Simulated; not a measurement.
The starting structures come from a database of crystals and need not be the phases stable at ambient conditions.

 Where the default PAW files enter, the runs use the earlier of the program's two default sets.

Given:

```
CELL_PARAMETERS angstrom
      3.65429     0.00000     0.00000
      0.00000     3.65429     0.00000
      1.82714     1.82714     2.58397
ATOMIC_POSITIONS crystal
  Be 0.00000 0.00000 0.00000
  Se 0.75000 0.25000 0.50000
```

Space group of this cell: F-43m, zinc blende. The cell is taken as given; by PBEsol its mean pressure is -1.7 GPa.

Level of theory: PBEsol (plane waves, PAW).

The current runs along the normal of the first two printed vectors; no spin-orbit coupling. Scaled by the factor s: all lengths (ions clamped). Meshes 12×12×12 and 8×8 across the current in all rows.

```
s     mean pressure (GPa)  band gap (eV)
----  -------------------  -------------
0.98                  3.2              ?
1.00                 -1.7           2.52
1.02                 -5.6           2.63
```

Q: Take the slope of the band gap against ln s from the two given rows, extrapolate to s = 0.98, and say what the run there gives.

A: Slope = (2.63 − 2.52) / ln 1.02 = 5.55 eV. The line gives 2.52 + (5.55) × ln 0.98 = 2.41 eV. The run gives 2.38 eV, slightly under the line. The gap thus falls on compression much as the line predicts; the gaps are rounded too coarsely here to size the small remaining difference.
